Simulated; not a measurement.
## What Cr → Mo does to CrAgS2

Take CrAgS₂ (space group R3m, No. 160; a = 3.476 Å, c = 19.996 Å (hexagonal axes); ferromagnetic) as the base.

Perturbation: every Cr is replaced by Mo, then cell and atoms are relaxed.

Computed with PBEsol (PAW; 420 eV plane waves; no spin-orbit coupling). Γ-centred 17×17×17 mesh, Fermi–Dirac width 0.05 eV, for the changed cell.

The density grows by 1.37 g/cm³ to 6.70 g/cm³ and the lattice parameter a drops by 0.319 Å, from 3.476 Å to 3.157 Å. The c/a ratio goes up by 1.560 (5.753 → 7.313) and the space group is still R3m (No. 160). The shortest interatomic distance increases by 0.0425 Å (2.354 Å → 2.396 Å) and the band gap changes from 0.49 eV to zero (an upper bound: an edge found on the path is not a true extremum; the base alone).

Final structure:

```yaml
crystal:
  lattice:
    - [1.57832, 0.91124, 7.69483]
    - [-1.57832, 0.91124, 7.69483]
    - [0.00000, -1.82249, 7.69483]
  atoms:
    - { symbol: Mo, position: [0.99943, 0.99943, 0.99943] }
    - { symbol: Ag, position: [0.15989, 0.15989, 0.15989] }
    - { symbol: S, position: [0.73671, 0.73671, 0.73671] }
    - { symbol: S, position: [0.26536, 0.26536, 0.26536] }
```

Cost of the whole job for the changed cell (relaxation, final SCF and bands): around 18 core-minutes (rough).

Other magnetic orders, which the real material may have, were not ruled out. Whether these cells are dynamically stable was not tested. As relaxed here, AgMoS2 is a hypothetical phase, not in the database extracts checked. A gap here joins edges of opposite spin (a spin-flip gap). Spin-polarised in the final run: base; the other runs are not. An odd electron count without spin: AgMoS2. AgMoS2 changed shape or symmetry markedly on relaxing and may have left the parent's structure type. AgMoS2 has a high density of states at the Fermi level and may be magnetic at this level.
